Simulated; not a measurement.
Structure of liquid or glassy (it is in mid-quench) carbon (C₉₆) (periodic cell): The frame is taken from the quench, at a set temperature of 3262 K (mean kinetic temperature of the ramp that ends there 3521 K), run with the CHGNet potential and a short-range wall. The volume is set by the preparation, not predicted. It is a model cell: composition and starting density were chosen by hand, and all elements were melted together. Levels lie close to the Fermi energy in this frame, and no moments were tried. The stretch lasted under a few ps.

```xyz
96
Lattice="9.2202 0.0000 0.0000 0.0000 9.2202 0.0000 0.0000 0.0000 9.2202" Properties=species:S:1:pos:R:3 pbc="T T T"
C      2.5403     7.4257     7.7520
C      3.1421     1.4648     3.4289
C      6.9910     6.4850     8.8117
C      6.1632     0.2142     1.5450
C      7.3946     3.5153     8.4904
C      7.7683     7.2252     6.0309
C      6.1586     2.8688     3.1632
C      7.2702     3.7434     2.8109
C      1.3373     7.8914     8.1507
C      8.6269     6.2930     5.3003
C      0.2466     7.0286     8.5730
C      0.2533     4.8740     7.2625
C      0.3480     8.5827     5.5955
C      6.9135     0.3571     8.3336
C      1.2661     7.1211     3.1901
C      0.1763     3.4907     1.5809
C      5.3328     0.8113     0.6725
C      4.0379     2.3445     2.0053
C      1.5502     1.6243     5.4068
C      8.9138     8.7516     4.3638
C      4.9113     8.2958     7.9279
C      1.3202     4.6569     8.1961
C      4.0859     4.8995     6.1388
C      0.5246     0.5669     9.1922
C      7.3095     1.2806     4.8640
C      8.1950     7.1300     8.3953
C      3.0838     8.4861     6.9507
C      3.0089     4.7138     0.9211
C      5.0453     7.1503     5.2691
C      8.5796     8.9684     0.6525
C      1.3011     2.6781     1.5754
C      5.8956     8.8272     3.6133
C      4.2320     4.7531     0.6270
C      4.0600     1.4904     0.8127
C      0.0657     7.7002     3.4665
C      2.8973     3.6905     1.9876
C      1.9550     3.1925     8.0358
C      6.8554     8.6911     2.4679
C      7.2330     7.0831     1.9256
C      8.7990     2.7530     6.6701
C      0.5694     3.9306     4.7912
C      3.8412     6.0987     5.5723
C      2.7940     3.0290     6.9530
C      0.2149     0.6168     7.7489
C      5.0008     0.3574     5.8631
C      4.3262     6.0100     8.7969
C      8.4072     3.8360     7.5599
C      1.5968     6.1080     3.9510
C      5.1343     3.2334     2.3146
C      3.0147     6.3717     4.5221
C      7.6687     2.6429     0.0743
C      5.3841     4.3263     1.4965
C      3.5475     7.5120     3.6110
C      2.0316     0.3717     2.9576
C      7.5662     6.2354     3.2541
C      6.4892     6.5648     0.9290
C      3.0101     3.9339     5.8200
C      8.4723     8.4254     6.2011
C      6.3512     1.8145     4.0187
C      8.0911     0.3151     7.2769
C      6.1251     2.3827     6.6645
C      7.4948     2.0490     6.1909
C      3.1494     1.9858     8.9964
C      6.2499     6.1202     7.3324
C      2.7957     6.3020     8.3719
C      4.5422     7.3279     9.1441
C      4.8768     7.9189     4.0062
C      8.4673     6.6564     4.1389
C      2.0439     5.4931     0.0137
C      5.9958     3.6161     7.4804
C      8.3502     8.3134     1.8727
C      0.2786     5.1678     5.9031
C      0.6139     2.6761     5.7602
C      1.4141     4.7772     3.7342
C      8.9780     1.8423     3.0750
C      6.1418     5.2874     1.9299
C      8.5013     0.9643     3.9907
C      6.4519     6.7684     6.0665
C      2.4504     8.0860     3.1006
C      5.9672     0.6447     4.5984
C      5.2146     5.0100     7.1911
C      3.1087     3.3835     4.5498
C      2.4823     4.0654     3.2650
C      5.0368     1.3423     6.8762
C      1.1013     0.4002     6.5356
C      5.4150     0.3122     8.1643
C      8.6371     3.2004     2.8110
C      2.5727     2.0819     4.5511
C      1.0356     1.4358     2.2931
C      8.0883     3.2500     1.1115
C      3.4950     1.5709     7.3812
C      7.3141     0.5765     0.4420
C      4.7990     8.2675     6.2115
C      2.4558     0.4744     7.0478
C      1.9647     2.2823     9.2109
C      7.0955     5.0440     2.8055
```

Calculation: PBE, scalar-relativistic without spin-orbit coupling (plane waves to 420 eV, PAW). Sampling: one k-point at (1/4, 1/4, 1/4); Fermi-Dirac width 0.1 eV; no spin polarisation. One k-point is coarse where levels lie close to the Fermi energy, as here: forces can move by some tenths of an eV/Å on a denser mesh.

Q: What static pressure (without the ions' kinetic part) does the frame have on this sampling and cutoff?

A: 8.22 GPa

Q: List the forces that the calculation returns.

A: 
```csv
atom,Fx,Fy,Fz
C1,-2.39,3.86,-2.91
C2,-2.08,-2.06,-2.50
C3,-0.25,-0.09,-4.61
C4,2.98,2.37,-4.43
C5,-5.44,7.08,-10.13
C6,0.21,0.13,0.63
C7,1.06,-0.11,0.01
C8,4.25,-5.98,2.61
C9,-5.57,-2.09,2.74
C10,4.16,-6.84,12.87
C11,3.42,2.93,-1.38
C12,-0.44,0.18,2.35
C13,8.02,2.90,1.80
C14,2.30,-0.62,-2.69
C15,3.70,5.43,-1.67
C16,-3.07,2.27,1.68
C17,-7.06,-0.11,-1.93
C18,-5.20,1.33,3.61
C19,-4.98,2.09,2.76
C20,2.90,5.01,-3.56
C21,-3.50,-4.66,-0.05
C22,1.80,-1.72,1.36
C23,0.37,1.18,2.61
C24,-1.05,-2.75,-1.98
C25,4.37,1.95,0.93
C26,-1.95,-2.00,1.02
C27,3.22,-1.97,1.30
C28,-5.53,-1.68,0.90
C29,1.02,-0.79,3.92
C30,0.86,4.41,-0.14
C31,4.56,-2.13,-5.33
C32,0.91,-1.75,0.11
C33,6.56,4.74,-3.06
C34,1.71,1.31,-0.36
C35,-4.09,2.10,-4.00
C36,-2.51,-2.65,-0.23
C37,-1.99,4.40,0.46
C38,-1.37,-1.43,0.47
C39,4.58,5.85,4.56
C40,-5.68,-0.34,0.46
C41,0.69,3.80,2.83
C42,3.08,1.77,-3.72
C43,-0.32,-1.84,1.37
C44,-1.84,-0.14,-0.04
C45,3.67,0.82,-4.15
C46,-2.92,-2.85,0.75
C47,3.67,-0.44,-2.96
C48,5.11,-1.03,2.39
C49,0.22,-2.30,0.05
C50,-1.31,2.03,-3.57
C51,-1.12,-8.49,5.20
C52,-6.24,-1.53,-2.66
C53,3.18,-1.30,3.28
C54,3.49,0.07,-1.19
C55,-0.54,1.18,-4.17
C56,-1.46,-3.68,-0.39
C57,4.56,-0.17,3.19
C58,-9.07,0.81,5.50
C59,-1.84,5.48,-1.86
C60,-2.01,-1.71,1.22
C61,-0.40,2.61,2.40
C62,-1.13,-2.06,0.84
C63,11.33,-7.61,-0.31
C64,-0.98,-0.69,-0.01
C65,5.08,-3.53,2.43
C66,3.52,1.75,-2.56
C67,-2.22,-3.15,-1.68
C68,-1.84,1.77,-11.42
C69,-1.20,-3.40,-0.74
C70,0.55,1.44,0.65
C71,-1.75,-3.68,4.02
C72,-3.09,1.57,-4.61
C73,3.45,1.43,-5.71
C74,-4.22,-5.09,3.38
C75,3.05,-2.26,-0.78
C76,-1.10,4.02,-6.39
C77,-1.01,-3.93,3.28
C78,-1.76,-1.03,2.24
C79,-6.35,5.16,-2.74
C80,-2.71,-3.35,3.28
C81,0.76,-3.69,0.98
C82,-2.69,1.60,-1.32
C83,3.95,-1.47,1.98
C84,-1.37,-0.55,2.01
C85,1.26,2.54,-2.05
C86,4.67,5.15,2.78
C87,-0.13,-1.44,0.88
C88,2.68,-1.94,-2.87
C89,-0.99,-0.88,3.58
C90,4.19,1.91,2.70
C91,-2.65,3.79,-0.05
C92,1.50,-2.01,-1.63
C93,-2.20,0.70,3.88
C94,5.05,-1.51,-0.56
C95,-8.83,4.07,2.33
C96,-0.22,3.57,2.50
```
(forces in eV/Å)
